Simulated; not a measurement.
# MnSi: response to strain

Base system: MnSi (space group P2_13, No. 198; ferromagnetic).

```xyz
8
Lattice="4.5176 0.0000 0.0000 0.0000 4.5176 0.0000 0.0000 0.0000 4.5176" Properties=species:S:1:pos:R:3 pbc="T T T"
Mn     0.6164     0.6164     0.6164
Mn     2.8752     1.6424     3.9012
Mn     3.9012     2.8752     1.6424
Mn     1.6424     3.9012     2.8752
Si     3.8182     3.8182     3.8182
Si     1.5594     2.9582     0.6994
Si     0.6994     1.5594     2.9582
Si     2.9582     0.6994     1.5594
```

Cartesian axes are those of the cell as printed.

Strains are applied to the cell and any free atomic positions relax; under biaxial strain the out-of-plane vector relaxes too; under stress the whole cell relaxes.

Level of theory: DFT with PBE, PAW potentials and a 420 eV plane-wave cutoff, without spin-orbit coupling.

Candidates:
(a) uniaxial strain ε_yy = −2.45 %
(b) uniaxial strain ε_zz = −3.51 %
(c) uniaxial strain ε_yy = −3.79 %
(d) uniaxial stress, 0.5 GPa compression along z
(e) biaxial strain +0.75 %, plane normal [110], relaxed out of plane

Notes on the quantities. energy relative to the base: free energy F.

Q: Order them by energy relative to the base, highest first.

A: (c) uniaxial strain ε_yy = −3.79 % (+22 meV/atom), (b) uniaxial strain ε_zz = −3.51 % (+19 meV/atom), (a) uniaxial strain ε_yy = −2.45 % (+8.9 meV/atom), (e) biaxial strain +0.75 %, plane normal [110], relaxed out of plane (+1.8 meV/atom), (d) uniaxial stress, 0.5 GPa compression along z (0.0 meV/atom)

The magnetic state is the one reached from the starting moments; the real material's order can differ, and small cells can't hold many antiferromagnetic ones. Without a gap, meshes like the base's 10×10×10 leave anisotropic stresses uncertain by several tenths of a GPa, and small strain energies with them. Stability under load was not tested beyond the relaxation.
